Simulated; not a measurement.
Results of PBE-D3(BJ) (PAW) for zinc-blende NaCl (model structure).

Numerical settings: plane-wave cutoff 500 eV, 10×10×10 k mesh, gaussian smearing 0.02 eV, scalar-relativistic PAW data made under PBE.

Cell (relaxed at this level):

```cif
data_ClNa
_chemical_formula_sum 'Na1 Cl1'
_space_group_name_H-M_alt 'P 1'
_space_group_IT_number 1
_cell_length_a 4.34389
_cell_length_b 4.34389
_cell_length_c 4.34389
_cell_angle_alpha 60.000
_cell_angle_beta 60.000
_cell_angle_gamma 60.000
loop_
_space_group_symop_operation_xyz
  'x, y, z'
loop_
_atom_site_label
_atom_site_type_symbol
_atom_site_fract_x
_atom_site_fract_y
_atom_site_fract_z
_atom_site_occupancy
Na1 Na 0.00000 0.00000 0.00000 1
Cl1 Cl 0.25000 0.25000 0.25000 1
```

### Question
Predict the band gap.

### Answer

band gap: 4.98 eV (on the SCF k mesh)

Note: the cell keeps the symmetry of its start, so it can be a saddle point.

The computed numbers hold no vibrational or temperature effects.

Computing time: about 13 core-seconds (a rough figure).

A model structure was made by putting elements into a prototype or built by hand; it is no filed structure, need not be a known phase, and can be a saddle point held by its symmetry.
